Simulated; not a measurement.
```
CELL_PARAMETERS angstrom
      5.98059     0.00000     0.00000
      0.00000     5.98059     0.00000
      0.00000     0.00000     5.98059
ATOMIC_POSITIONS crystal
  As 0.38308 0.38308 0.38308
  As 0.61692 0.61692 0.61692
  As 0.11692 0.61692 0.88308
  As 0.88308 0.38308 0.11692
  As 0.88308 0.11692 0.61692
  As 0.11692 0.88308 0.38308
  As 0.61692 0.88308 0.11692
  As 0.38308 0.11692 0.88308
  Pt 0.00000 0.00000 0.00000
  Pt 0.50000 0.00000 0.50000
  Pt 0.50000 0.50000 0.00000
  Pt 0.00000 0.50000 0.50000
```

Task: The LDA or GGA of the relaxation leaves this crystal with little or no gap. Does r2SCAN open one on the same cell?

Result: Yes, about 0.45 eV on the k mesh, so it isn't safe to treat it as a metal; spin-orbit coupling, left out here, can close a gap of this size with elements this heavy.

Spin-orbit coupling is left out.

Formula and space group known from diffraction (Crystallography Open Database), not checked to be the room-temperature form: PtAs2 (Pa-3).
